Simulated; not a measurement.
Cell of bcc W (0 0 1) on zinc-blende InSb (0 0 1) (film strained to the substrate, started from cuts of the bulks and a machine-learned relaxation; slabs In4Sb4 and W12, which can lie off the formulas), relaxed at this level with a, b, gamma of the cell held. The thin InSb slab has not kept the zinc-blende structure: In and Sb now lie together in four mixed layers, instead of in alternating planes of In and Sb, so the curve is not that of a zinc-blende InSb contact:

```
InW3Sb
1.0
    4.69315    -0.00047    -0.06150
   -0.00204     4.69001    -0.18016
   -2.27971     0.75271    19.45691
In Sb W
4 4 12
Direct
  0.56941   0.05351   0.22009
  0.79887   0.55339   0.07550
  0.99869   0.55414   0.49952
  0.70460   0.55409   0.36005
  0.96849   0.55348   0.22296
  0.29478   0.05345   0.07017
  0.49879   0.05407   0.50823
  0.30826   0.05427   0.35355
  0.58180   0.05390   0.66840
  0.08120   0.55400   0.66755
  0.54168   0.55398   0.59593
  0.04250   0.05407   0.59598
  0.66746   0.05368   0.82627
  0.16730   0.55381   0.82627
  0.62627   0.55378   0.75078
  0.12609   0.05390   0.75087
  0.75166   0.05349   0.98091
  0.25231   0.55357   0.98119
  0.71206   0.55358   0.90931
  0.21299   0.05368   0.90896
```

Calculation: PBE (plane waves to 420 eV, PAW). Scalar-relativistic, without spin–orbit coupling; the runs are not spin-polarised. Its k-point mesh 7×7×1, Fermi–Dirac width 0.05 eV.

Give the plane-averaged electrostatic potential energy of an electron along the normal (the smooth PAW potential), about its mean over the cell.


```tsv
z (Å)	V (eV)
0.000	-3.56
0.144	-1.65
0.288	0.23
0.432	1.60
0.720	1.58
0.864	0.70
1.008	-0.18
1.152	-0.87
1.296	-1.26
1.440	-1.31
1.584	-0.99
1.728	-0.25
2.016	2.61
2.160	4.57
2.304	6.53
2.448	8.10
2.592	9.08
2.736	9.59
2.880	9.74
3.024	9.55
3.312	7.89
3.456	6.23
3.600	4.27
3.744	2.41
3.888	0.88
4.032	-0.19
4.176	-0.79
4.320	-0.93
4.608	0.08
4.752	1.26
4.896	2.83
5.040	4.63
5.184	6.39
5.328	7.75
5.472	8.52
5.616	8.76
5.904	7.72
6.048	6.43
6.192	4.75
6.336	2.99
6.480	1.43
6.624	0.23
6.768	-0.54
6.912	-0.87
7.200	-0.22
7.344	0.79
7.488	2.27
7.632	4.12
7.776	6.07
7.920	7.76
8.064	8.88
8.208	9.45
8.496	9.45
8.640	8.90
8.784	7.84
8.928	6.19
9.072	4.21
9.216	2.29
9.360	0.70
9.504	-0.42
9.792	-1.32
9.936	-1.20
10.080	-0.73
10.224	0.01
10.368	0.91
10.512	1.73
10.656	2.05
10.800	1.43
11.088	-1.88
11.232	-3.75
11.376	-5.26
11.520	-6.15
11.664	-6.34
11.808	-5.88
11.952	-4.98
12.096	-4.10
12.384	-3.68
12.528	-4.25
12.672	-5.17
12.816	-5.96
12.960	-6.25
13.104	-5.87
13.248	-4.87
13.392	-3.43
13.680	-0.66
13.824	-0.36
13.968	-1.09
14.112	-2.52
14.256	-4.06
14.400	-5.31
14.544	-6.01
14.688	-6.03
14.976	-4.35
15.120	-3.26
15.264	-2.62
15.408	-2.65
15.552	-3.34
15.696	-4.46
15.840	-5.50
15.984	-6.06
16.272	-5.22
16.416	-3.93
16.560	-2.38
16.704	-0.99
16.848	-0.34
16.992	-0.73
17.136	-1.98
17.280	-3.56
17.568	-5.93
17.712	-6.24
17.856	-5.91
18.000	-5.09
18.144	-4.20
18.288	-3.68
18.432	-3.69
18.576	-4.21
18.864	-5.98
19.008	-6.38
19.152	-6.11
19.296	-5.13
```
